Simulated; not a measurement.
Subject: the energy of configuration A over configuration B. The value is E(A) − E(B).

Cell A: a cell of composition C48, 3.47 g/cm³, a hypothetical polytype of diamond whose bilayers are stacked mostly hexagonally, as in lonsdaleite, and partly cubically, strained in plane, with a, b and their angle held at those of C (diamond, Fd-3m); spin state with PBE: run without spin, k-point mesh 10×10×1.
```yaml
crystal:
  lattice:
    - [2.52549, 0.00000, 0.00000]
    - [-1.26275, 2.18714, 0.00000]
    - [0.00000, 0.00000, 49.98693]
  atoms:
    - { symbol: C, position: [0.00000, 0.00000, 0.99982] }
    - { symbol: C, position: [0.33333, 0.66667, 0.01020] }
    - { symbol: C, position: [0.33333, 0.66667, 0.04160] }
    - { symbol: C, position: [0.00000, 0.00000, 0.05198] }
    - { symbol: C, position: [0.00000, 0.00000, 0.08286] }
    - { symbol: C, position: [0.66667, 0.33333, 0.09326] }
    - { symbol: C, position: [0.66667, 0.33333, 0.12462] }
    - { symbol: C, position: [0.00000, 0.00000, 0.13509] }
    - { symbol: C, position: [0.00000, 0.00000, 0.16642] }
    - { symbol: C, position: [0.66667, 0.33333, 0.17690] }
    - { symbol: C, position: [0.66667, 0.33333, 0.20823] }
    - { symbol: C, position: [0.00000, 0.00000, 0.21870] }
    - { symbol: C, position: [0.00000, 0.00000, 0.25006] }
    - { symbol: C, position: [0.66667, 0.33333, 0.26046] }
    - { symbol: C, position: [0.66667, 0.33333, 0.29134] }
    - { symbol: C, position: [0.33333, 0.66667, 0.30174] }
    - { symbol: C, position: [0.33333, 0.66667, 0.33310] }
    - { symbol: C, position: [0.66667, 0.33333, 0.34357] }
    - { symbol: C, position: [0.66667, 0.33333, 0.37490] }
    - { symbol: C, position: [0.33333, 0.66667, 0.38538] }
    - { symbol: C, position: [0.33333, 0.66667, 0.41671] }
    - { symbol: C, position: [0.66667, 0.33333, 0.42718] }
    - { symbol: C, position: [0.66667, 0.33333, 0.45854] }
    - { symbol: C, position: [0.33333, 0.66667, 0.46893] }
    - { symbol: C, position: [0.33333, 0.66667, 0.49982] }
    - { symbol: C, position: [0.00000, 0.00000, 0.51021] }
    - { symbol: C, position: [0.00000, 0.00000, 0.54157] }
    - { symbol: C, position: [0.33333, 0.66667, 0.55204] }
    - { symbol: C, position: [0.33333, 0.66667, 0.58337] }
    - { symbol: C, position: [0.00000, 0.00000, 0.59385] }
    - { symbol: C, position: [0.00000, 0.00000, 0.62518] }
    - { symbol: C, position: [0.33333, 0.66667, 0.63566] }
    - { symbol: C, position: [0.33333, 0.66667, 0.66699] }
    - { symbol: C, position: [0.00000, 0.00000, 0.67746] }
    - { symbol: C, position: [0.00000, 0.00000, 0.70882] }
    - { symbol: C, position: [0.33333, 0.66667, 0.71922] }
    - { symbol: C, position: [0.33333, 0.66667, 0.75010] }
    - { symbol: C, position: [0.66667, 0.33333, 0.76050] }
    - { symbol: C, position: [0.66667, 0.33333, 0.79186] }
    - { symbol: C, position: [0.33333, 0.66667, 0.80232] }
    - { symbol: C, position: [0.33333, 0.66667, 0.83368] }
    - { symbol: C, position: [0.66667, 0.33333, 0.84408] }
    - { symbol: C, position: [0.66667, 0.33333, 0.87496] }
    - { symbol: C, position: [0.00000, 0.00000, 0.88535] }
    - { symbol: C, position: [0.00000, 0.00000, 0.91671] }
    - { symbol: C, position: [0.66667, 0.33333, 0.92718] }
    - { symbol: C, position: [0.66667, 0.33333, 0.95854] }
    - { symbol: C, position: [0.00000, 0.00000, 0.96893] }
```

Cell B: a cell of composition C48, 3.50 g/cm³, unstrained diamond (Fd-3m) at its PBE lattice; spin state with PBE: run without spin, k-point mesh 10×10×1.
```xyz
48
Lattice="2.5255 0.0000 0.0000 -1.2627 2.1871 0.0000 0.0000 0.0000 49.4893" Properties=species:S:1:pos:R:3 pbc="T T T"
C      0.0000     0.0000     0.0000
C      0.0000     1.4581     0.5155
C      0.0000     1.4581     2.0621
C      1.2627     0.7290     2.5776
C      1.2627     0.7290     4.1241
C      0.0000     0.0000     4.6396
C      0.0000     0.0000     6.1862
C      0.0000     1.4581     6.7017
C      0.0000     1.4581     8.2482
C      1.2627     0.7290     8.7637
C      1.2627     0.7290    10.3103
C      0.0000     0.0000    10.8258
C      0.0000     0.0000    12.3723
C      0.0000     1.4581    12.8878
C      0.0000     1.4581    14.4344
C      1.2627     0.7290    14.9499
C      1.2627     0.7290    16.4964
C      0.0000     0.0000    17.0120
C      0.0000     0.0000    18.5585
C      0.0000     1.4581    19.0740
C      0.0000     1.4581    20.6206
C      1.2627     0.7290    21.1361
C      1.2627     0.7290    22.6826
C      0.0000     0.0000    23.1981
C      0.0000     0.0000    24.7447
C      0.0000     1.4581    25.2602
C      0.0000     1.4581    26.8067
C      1.2627     0.7290    27.3222
C      1.2627     0.7290    28.8688
C      0.0000     0.0000    29.3843
C      0.0000     0.0000    30.9308
C      0.0000     1.4581    31.4463
C      0.0000     1.4581    32.9929
C      1.2627     0.7290    33.5084
C      1.2627     0.7290    35.0549
C      0.0000     0.0000    35.5705
C      0.0000     0.0000    37.1170
C      0.0000     1.4581    37.6325
C      0.0000     1.4581    39.1791
C      1.2627     0.7290    39.6946
C      1.2627     0.7290    41.2411
C      0.0000     0.0000    41.7566
C      0.0000     0.0000    43.3032
C      0.0000     1.4581    43.8187
C      0.0000     1.4581    45.3652
C      1.2627     0.7290    45.8807
C      1.2627     0.7290    47.4273
C      0.0000     0.0000    47.9428
```

Plane-wave PAW calculations with the program, its default PAW set, cutoff 420 eV, 500 eV for r2SCAN. The structures are at rest with PBE, within the held lattices; other levels are single points on them. HSE06 runs on coarser k-point meshes, mended by the PBE difference between the two meshes. Neutral cells; Fermi-Dirac smearing of at most 0.05 eV in the solids, energies taken to zero width. The lattices are those relaxed with PBE or held as stated, so at other levels the solids can be strained, which adds to the spread. Larger cells are relaxed from a start prepared with the learned potential CHGNet, on a coarser mesh till forces fall under 0.03 eV/Å, which some starts already meet. A dispersion term (D3(BJ), or D4 for r2SCAN) was computed beside these levels and is taken off wherever the name lacks it. Static lattices, no vibrational contributions. The structures are the rest points that the relaxations reached, not proven lowest. No correction for cell size. Cell A has symmetry P3m1 and got no random move, so less symmetric positions, which may lie lower, weren't tried.

**Question.** Estimate the value that PBE returns for this input.

**Answer.** 0.85 eV for A less B, so B lies lower.

**Question.** What do the other levels give, and how wide is the spread?

**Answer.** 
```json
[
 {"Level": "r2SCAN", "value (eV)": "1.02", "less PBE": "0.17"},
 {"Level": "HSE06", "value (eV)": "1.07", "less PBE": "0.22"}
]
```

The levels span 0.22 eV, from PBE (0.85) to HSE06 (1.07).
